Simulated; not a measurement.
Start of a relaxation of (Nb,W) alloy cell NbW (body-centred cubic start), prepared with a machine-learned potential:

```
CELL_PARAMETERS angstrom
      1.62328    -4.87027    -4.87004
      4.87052     1.62317     4.87052
     -4.87004    -4.87027     1.62328
ATOMIC_POSITIONS crystal
  Nb 0.87662 0.25409 0.87662
  W  0.93727 0.12650 0.43727
  W  0.43727 0.12650 0.93727
  Nb 0.50314 0.00278 0.50314
  W  0.74731 0.49822 0.74731
  W  0.81519 0.37678 0.31519
  W  0.31519 0.37678 0.81519
  Nb 0.37662 0.25409 0.37662
  W  0.62523 0.74850 0.62523
  Nb 0.68588 0.62091 0.18588
  Nb 0.00314 0.00279 0.00314
  Nb 0.18588 0.62091 0.68588
  W  0.24731 0.49822 0.24731
  Nb 0.55936 0.87221 0.05936
  Nb 0.05936 0.87221 0.55936
  W  0.12523 0.74850 0.12523
```

The numbers are results of PBE (plane waves to 420 eV, PAW), not measurements. Spin–orbit coupling is left out; the runs are not spin-polarised. Its k-point mesh 5×6×5, Fermi–Dirac width 0.05 eV.

Held fixed: nothing of the cell; free forces relaxed under 0.03 eV/Å.

What does it relax into, and how much energy is released?

The energy falls by 0.079 eV, and the end has space group P2_1/m, which the start had and the run cannot lower.

```
CELL_PARAMETERS angstrom
      1.58735    -4.87889    -4.85443
      4.87824     1.64122     4.87824
     -4.85443    -4.87889     1.58735
ATOMIC_POSITIONS crystal
  Nb 0.87420 0.25145 0.87420
  W  0.93682 0.12781 0.43682
  W  0.43682 0.12781 0.93682
  Nb 0.50296 0.99933 0.50296
  W  0.74596 0.50055 0.74596
  W  0.81654 0.37445 0.31654
  W  0.31654 0.37445 0.81654
  Nb 0.37420 0.25145 0.37420
  W  0.62568 0.74719 0.62568
  Nb 0.68830 0.62355 0.18830
  Nb 0.00296 0.99933 0.00296
  Nb 0.18830 0.62355 0.68830
  W  0.24596 0.50055 0.24596
  Nb 0.55954 0.87567 0.05954
  Nb 0.05954 0.87567 0.55954
  W  0.12568 0.74719 0.12568
```
